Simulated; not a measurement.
Some atoms of an NVE trajectory of WSi2 (C11b type), cell Si36W18, started from the crystal [in the run: it stayed crystalline; mean temperature 311 K (target 300 K); density 9.64 g/cm³, volume +2 % from the start crystal's]; time step 2.0 fs, velocity Verlet. Computed with PBE (plane waves, PAW). On the run's last frame a denser k-mesh moved the forces by 0.047 eV/Å rms, the static pressure by 0.10 GPa and the free energy by 3 meV/atom, which is about how far such values are converged.

| atom | mass (u) | x y z (Å) | v (Å/fs) | F (eV/Å) |
|---|---|---|---|---|
| W5 | 183.840 | 0.17852 0.00905 -0.03668 | 0.000811 -0.000870 -0.001904 | -0.6625 -0.4388 -0.8094 |
| W11 | 183.840 | 0.15113 3.25292 -0.15245 | -0.001554 -0.001206 -0.000536 | -0.1923 -0.7851 0.6843 |
| Si13 | 28.085 | 1.82399 8.09020 1.21475 | 0.003436 0.001133 0.000450 | -0.5868 -0.1640 -0.6306 |
| W17 | 183.840 | 0.10199 6.47887 -0.14693 | -0.000268 -0.001282 -0.001268 | 1.0969 0.4387 0.5704 |
| W30 | 183.840 | 5.00428 4.81410 3.74054 | -0.000474 0.000695 0.001267 | -0.0083 1.1400 0.7093 |
| Si43 | 28.085 | 8.23643 4.79762 1.15022 | -0.001258 0.002533 0.000868 | 0.1334 -0.2217 -0.0069 |

Q: Give their positions one step later.

A: x' = x + vΔt + FΔt²/(2m), with 1 eV/(Å·u) = 0.0096485 Å/fs².
```tsv
atom	x' y' z' (Å)
W5	0.18007 0.00726 -0.04057
W11	0.14801 3.25042 -0.15345
Si13	1.83045 8.09235 1.21521
W17	0.10156 6.47635 -0.14941
W30	5.00333 4.81561 3.74315
Si43	8.23401 4.80254 1.15195
```
